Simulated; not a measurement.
Given:

```yaml
crystal:
  lattice:
    - [3.30492, 0.00000, 0.00000]
    - [-1.65246, 2.86214, 0.00000]
    - [0.00000, 0.00000, 13.09141]
  atoms:
    - { symbol: Mo, position: [0.33333, 0.66667, 0.25000] }
    - { symbol: Mo, position: [0.66667, 0.33333, 0.75000] }
    - { symbol: Se, position: [0.33333, 0.66667, 0.62351] }
    - { symbol: Se, position: [0.66667, 0.33333, 0.12351] }
    - { symbol: Se, position: [0.66667, 0.33333, 0.37649] }
    - { symbol: Se, position: [0.33333, 0.66667, 0.87649] }
```

No spin polarisation.

Hole doping at 5.0×10^21 cm⁻³ (0.619 per cell), with a uniform compensating background at fixed cell and a 300 K Fermi–Dirac width.

All numbers come from r2SCAN+rVV10, without spin-orbit coupling, earlier PAW set. k-mesh 16×16×4 (Γ-centred); smearing 0.0259 eV (Fermi–Dirac).

Task: Predict the Fermi level from band edge, gap character and gap between the host's bands.

Result: 
* **Fermi level relative to the doped band's edge (positive inside the band; to 0.05 eV)**: +0.65 eV
* **Gap character**: indirect, Γ → k = (0.188, 0.188, 0) in the run's primitive reciprocal basis
* **Gap between the host's bands**: 1.01 eV

Carriers are added with a uniform compensating background; total energy and stress of such cells depend on the potential's zero and are not compared; many-body gap narrowing is missing at this level. No phonon test of stability was made. The cell was made from MoSe$_{2}$ in the 2H-MoS2 type structure (space group P6_3/mmc, No. 194; layered, stacked along the Cartesian z axis) by this change: holes 5.0×10^21 cm⁻³.
